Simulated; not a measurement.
Take NbSi2 (space group P6_422, No. 181; a = 4.7676 Å, c = 6.5758 Å) as the base.

Structures relaxed with the program, PBEsol, PAW, cutoff 420 eV, no spin-orbit coupling, earlier PAW set.

Base:

Simulated powder pattern, Mo Kα, λ = 0.71073 Å (kinematic, ideal powder, no thermal factors, no anomalous dispersion; the 10 strongest lines at most, above 2 %, up to 2θ = 40°):

```csv
2θ (°),I/Imax (%),hkl
11.67,62,(101)
15.88,29,(102)
18.25,100,(111)
18.66,35,(003)
19.82,18,(200)
21.22,65,(112)
30.45,22,(114)
30.59,22,(301)
32.51,18,(302)
39.68,21,(223)
```

Perturbation: every Si is replaced by Re; the structure is relaxed again.

Question: Predict the new powder pattern.

Answer: 
Simulated powder pattern, Mo Kα, λ = 0.71073 Å (kinematic, ideal powder, no thermal factors, no anomalous dispersion; the 10 strongest lines at most, above 2 %, up to 2θ = 40°):

```tsv
2θ (°)	I/Imax (%)	hkl
16.69	14	(110)
17.73	100	(111)
17.92	37	(003)
20.56	68	(112)
29.35	25	(114)
29.74	23	(301)
31.56	19	(302)
33.74	18	(220)
34.60	15	(115)
38.46	23	(223)
```

The indices refer to each structure's own conventional cell; one index is shown for lines that coincide.

No phonon test of stability was made. As relaxed here, NbRe2 is a hypothetical phase, not in the database extracts checked. All final runs are without spin polarisation. An odd electron count without spin: NbRe2 and NbSi2.
